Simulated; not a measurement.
Base system: InSb in the zinc blende structure (space group F-43m, No. 216).

```xyz
2
Lattice="0.0000 3.2248 3.2248 3.2248 0.0000 3.2248 3.2248 3.2248 0.0000" Properties=species:S:1:pos:R:3 pbc="T T T"
In     0.0000     0.0000     0.0000
Sb     1.6124     1.6124     1.6124
```

Cartesian axes are those of the cell as printed.

Level of theory: LDA, PAW, cutoff 420 eV, no SOC.

Strains are applied to the cell and any free atomic positions relax.

One change was made to it. Results:

```tsv
quantity	base	after
valley order (the lowest conduction-band minima on the path, energy above the VBM, named in the base's zone)	–	Γ 0.01 eV; L along [1-11] 0.30 eV; L along [11-1] 0.45 eV; a point along [001], about 0.8 Å⁻¹ from Γ 1.04 eV
energy relative to the base (free energy F)	0 meV/atom	+0.9 meV/atom
shortest interatomic distance	2.793 Å	2.788 Å
```

Task: Name the change that was made.
(A) tensor shear ε_xy = +2.00 %
(B) tensor shear ε_xy = +1.71 %
(C) tensor shear ε_xy = +0.86 %
(D) tensor shear ε_xy = +1.43 %

Result: C, tensor shear ε_xy = +0.86 %. For comparison, the valley order in the other runs: tensor shear ε_xy = +2.00 % gives Γ 0.01 eV; L along [1-1-1] 0.12 eV; L along [111] 0.45 eV; X along [001] 0.83 eV; tensor shear ε_xy = +1.43 % gives Γ 0.01 eV; L along [1-1-1] 0.21 eV; L along [111] 0.45 eV; a point along [001], about 0.9 Å⁻¹ from Γ 0.95 eV; tensor shear ε_xy = +1.71 % gives Γ 0.01 eV; L along [1-1-1] 0.17 eV; L along [111] 0.45 eV; X along [001] 0.89 eV.

LDA wrongly closes the gap of unstrained InSb and puts the s-like conduction level at Γ below the p-like valence top. The Γ entries are therefore p-like levels split off by the shear, not the s-like valley of real InSb. Spin-orbit coupling, missing from the scalar runs, can matter with Sb. No phonon test of stability was made. The final runs are not spin-polarised.
